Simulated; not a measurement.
**Worked example: self-consistent single point of ZrGa2 (Cmmm, 6 atoms in the cell) in the unnamed code**

Computed with PBEsol, PAW files made with PBE (plane waves; the unnamed code).

The input file:

Unnamed-code input:
```yaml
crystal:
  lattice:
    - [1.972491, -6.393375, 0.000000]
    - [1.972491, 6.393375, 0.000000]
    - [0.000000, 0.000000, 4.086076]
  atoms:
    - { symbol: Zr, position_ang: [1.972491, 1.913154, 2.043038] }
    - { symbol: Zr, position_ang: [1.972491, -1.913154, 2.043038] }
    - { symbol: Ga, position_ang: [0.000000, 0.000000, 2.043038] }
    - { symbol: Ga, position_ang: [1.972491, 0.000000, 0.000000] }
    - { symbol: Ga, position_ang: [1.972491, 4.114904, 0.000000] }
    - { symbol: Ga, position_ang: [1.972491, -4.114904, 0.000000] }
kpoints:
  mp_grid: { grid: [5, 5, 5] }
hamiltonian:
  xc: pbesol
  pseudopotentials: { paw: { folder: ./paw }, kind: paw }
scf:
  occupations: { method: fermi_dirac, width: 0.0073 Ry }
output:
  forces: true
  eigenvalues: true
  stress: true
```

Output (repeated stretches shortened):

```
WARN basis.ecutwfc = 420 eV, the default
Pseudopotentials: kind: paw
Pseudopotential: Zr, paw, valence charge 12
Pseudopotential: Ga, paw, valence charge 13
Crystal: 6 atoms, lattice volume = 103.058 Å³
Basis set: ecut = 420 eV, 2031 PW (Γ), exchange–correlation on 90×90×60 points (8 copies of the dense FFT grid, shifted against one another)
Bands: 46, of which v1, the nominal top of the filled ones, is band 38 counted from 1 (37 counted from 0)
Symmetry: 8 space group operations
Space group: Cmmm (ITA 65), of the structure as read, at distance tolerance 4.7e-5 Å
k-points: 27 of 125
PAW frozen core: Zr, regenerated for the run's functional, and the local potential with it
PAW frozen core: Ga, regenerated for the run's functional, and the local potential with it
Initial density: superposition of atomic densities (chi_scale 0.1, normalization cell, long waves kept (reshape's long-wave potential 0.03 eV rms))
Initial wavefunctions: pseudopotential atomic-orbital guess
Eigensolver: davidson
Functional: x = pbesol(κ = 0.804, μ = 0.12345679012345678), c = pbesol(β = 0.046)
SCF iter   1: F=—  HF=-23235.877837 eV  |F-HF|=—  |Δ(HF+E_count)|=         —  Δρ=5.31e-2  dr2=7.88e0  ethr=3.10e-3  ⟨swp⟩=6.0  Hψ=5078  notcnv=0
all-band conjugate gradients solve this SCF's bands
preconditioner: auto → Kerker (q_TF=auto, 2.593 Å⁻¹)
SCF iter   2: F=—  HF=-23234.499511 eV  |F-HF|=—  |Δ(HF+E_count)|=    1.38e0  Δρ=3.16e-2  dr2=2.55e0  ethr=3.10e-3  ⟨swp⟩=2.6  Hψ=2531  notcnv=0
SCF iter   3: F=—  HF=-23234.092483 eV  |F-HF|=—  |Δ(HF+E_count)|=   4.07e-1  Δρ=1.49e-2  dr2=7.17e-1  ethr=3.10e-3  ⟨swp⟩=3.1  Hψ=2339  notcnv=0
SCF iter   4: F=—  HF=-23233.922844 eV  |F-HF|=—  |Δ(HF+E_count)|=   1.70e-1  Δρ=4.34e-3  dr2=2.97e-2  ethr=9.44e-4  ⟨swp⟩=2.9  Hψ=2533  notcnv=0
SCF iter   5: F=—  HF=-23233.916367 eV  |F-HF|=—  |Δ(HF+E_count)|=   6.48e-3  Δρ=1.18e-3  dr2=2.38e-3  ethr=3.91e-5  ⟨swp⟩=2.1  Hψ=1610  notcnv=0
SCF iter   6: F=—  HF=-23233.915918 eV  |F-HF|=—  |Δ(HF+E_count)|=   4.49e-4  Δρ=6.29e-4  dr2=2.58e-4  ethr=3.14e-6  ⟨swp⟩=2.0  Hψ=2055  notcnv=0
SCF iter   7: F=—  HF=-23233.915863 eV  |F-HF|=—  |Δ(HF+E_count)|=   5.52e-5  Δρ=3.79e-4  dr2=1.04e-4  ethr=3.39e-7  ⟨swp⟩=2.0  Hψ=2052  notcnv=0
SCF iter   8: F=—  HF=-23233.915788 eV  |F-HF|=—  |Δ(HF+E_count)|=   7.53e-5  Δρ=7.00e-5  dr2=5.62e-6  ethr=1.37e-7  ⟨swp⟩=2.0  Hψ=2029  notcnv=0
SCF iter   9: F=—  HF=-23233.915776 eV  |F-HF|=—  |Δ(HF+E_count)|=   1.16e-5  Δρ=1.80e-5  dr2=3.28e-7  ethr=7.40e-9  ⟨swp⟩=2.0  Hψ=2062  notcnv=0
SCF iter  10: F=-23233.915776 eV  HF=-23233.915776 eV  |F-HF|=1.67e-8  |Δ(HF+E_count)|=   4.35e-8  Δρ=4.21e-6  dr2=1.22e-8  ethr=1.32e-10  ⟨swp⟩=5.4  Hψ=4881  notcnv=0
SCF 1 converged in 10 iterations: F = -23233.915776 eV  dr2 = 1.22e-8
SCF converged after 10 iterations
Free energy (F): -23233.915776 eV
Harris-Foulkes:  -23233.915776 eV  (|F-HF|=1.67e-8)
Internal energy: -23233.838727 eV  (E = F + TS)
E sigma→0 (E₀):  -23233.877252 eV
Entropy (-TS):   -0.077049 eV (-12.841 meV/atom)
Fermi energy:    13.608026 eV
--- Per-component energies (eV) ---
  E_band       = -140.714385
  E_kinetic    = 1089.067113
  E_local      = -5761.678651  (includes V_loc(G=0)·N_el)
  E_nonlocal   = -222.374475
  E_hartree    = 3576.683624
  E_xc         = -565.938935
  E_vxc        = -598.346243  (∫ρ·V_xc dr)
  E_paw        = -13617.596711  (= ΣΔE_a)
  E_vpaw       = -1800.748263  (= ΣTr[D̂ρ^β])
  E_aug_tail   = -0.000849  (compensation charges beyond the density's cutoff)
  E_ewald      = -7735.783203
  E_core_change = 3.783358  (= ΣΔE_core)
  E_smearing   = -0.077049  (= −TS)
  E_closure    = -0.000000  (closes the sum)
  Σ components = -23233.915776   (vs F -23233.915776, Δ=0.00e0)
--- Forces (eV/Å), atoms counted from 1 ---
  atom   1  Zr     0.00000000     0.10456952     0.00000000
  atom   2  Zr     0.00000000    -0.10456952     0.00000000
  atom   3  Ga     0.00000000     0.00000000     0.00000000
  atom   4  Ga     0.00000000     0.00000000     0.00000000
  atom   5  Ga     0.00000000    -0.00353304     0.00000000
  atom   6  Ga     0.00000000     0.00353304     0.00000000
  max |Σ_I F_I| component: 0.00e0 eV/Å
--- Stress (GPa, compression-positive) ---
        1.620991       0.000000       0.000000
        0.000000       0.747494       0.000000
        0.000000       0.000000       0.681515
  P = ⅓ Tr σ = 1.0167 GPa (10.167 kbar)
  The stress holds the Pulay correction. Without it, at fixed plane waves, as pw.x and ABINIT print it: P = 0.9865 GPa
--- Band table (eV; the first three rows and the last of 27) ---
  k-point 0: bands = ["-34.9238", "-34.8780", "-13.2184", "-13.1050", "-13.0578", "-13.0441", "-12.9163", "-12.8623", "-1.3287", "-1.2642", "-1.2638", "-1.1802", "-1.1702", "-1.1106", "-1.0808", "-1.0570", "-1.0312", "-1.0241", "-1.0018", "-0.9983", [...]
  k-point 1: bands = ["-34.9228", "-34.8772", "-13.2140", "-13.1329", "-13.0643", "-13.0570", "-12.9157", "-12.8615", "-1.2866", "-1.2572", "-1.2352", "-1.1720", "-1.1568", "-1.0916", "-1.0741", "-1.0567", "-1.0238", "-1.0202", "-1.0039", "-1.0030", [...]
  k-point 2: bands = ["-34.9213", "-34.8760", "-13.2069", "-13.1774", "-13.0966", "-13.0558", "-12.9146", "-12.8602", "-1.2449", "-1.1736", "-1.1708", "-1.1477", "-1.1093", "-1.0993", "-1.0669", "-1.0562", "-1.0453", "-1.0189", "-1.0137", "-1.0117", [...]
  k-point 26: bands = ["-34.9186", "-34.8787", "-13.1681", "-13.1500", "-13.1065", "-13.0577", "-12.9201", "-12.9127", "-1.1972", "-1.1890", "-1.1682", "-1.1257", "-1.1231", "-1.1067", "-1.0720", "-1.0522", "-1.0503", "-1.0414", "-1.0290", [...]
```

The run converged in 10 iterations.

The starting cell comes from a database of computed structures (which also holds hypothetical and non-ambient phases and stackings), without a prior relaxation at this level. Its lattice was rescaled by a random factor within 2.5 % of one. The unnamed code's pressure includes its estimate of the finite-basis (Pulay) stress.
